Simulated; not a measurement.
## InHO2, pressure series

The parent structure is InHO2 (space group Pmn2_1, No. 31; a = 3.2918 Å, b = 4.5634 Å, c = 5.2942 Å).

Cell and atoms are relaxed at each pressure.

All numbers come from PBEsol (PAW; 420 eV plane waves; no SOC).

Notes on the quantities. enthalpy: H = E + PV relative to the base's energy.

```
change             electron mass  band gap       enthalpy  shortest interatomic distance  width of the top valence band
----------------  --------------  --------  -------------  -----------------------------  -----------------------------
base              0.23 mₑ (at Γ)   1.99 eV              –                        1.067 Å                        0.41 eV
pressure −1 GPa   0.23 mₑ (at Γ)   1.93 eV  -0.06 eV/atom                        1.063 Å                        0.40 eV
pressure 0.3 GPa  0.23 mₑ (at Γ)   2.00 eV  +0.02 eV/atom                        1.067 Å                        0.41 eV
pressure 3 GPa    0.24 mₑ (at Γ)   2.11 eV  +0.18 eV/atom                        1.080 Å                        0.44 eV
pressure 5 GPa    0.24 mₑ (at Γ)   2.18 eV  +0.30 eV/atom                        1.089 Å                        0.47 eV
pressure 7.5 GPa  0.25 mₑ (at Γ)   2.26 eV  +0.45 eV/atom                        1.102 Å                        0.51 eV
```

Load acts through the strain it causes; cell and atoms are relaxed under it. Effective masses come from finite differences of ±0.01 Å⁻¹. Whether these cells are dynamically stable was not tested. No other phases were tried under pressure.
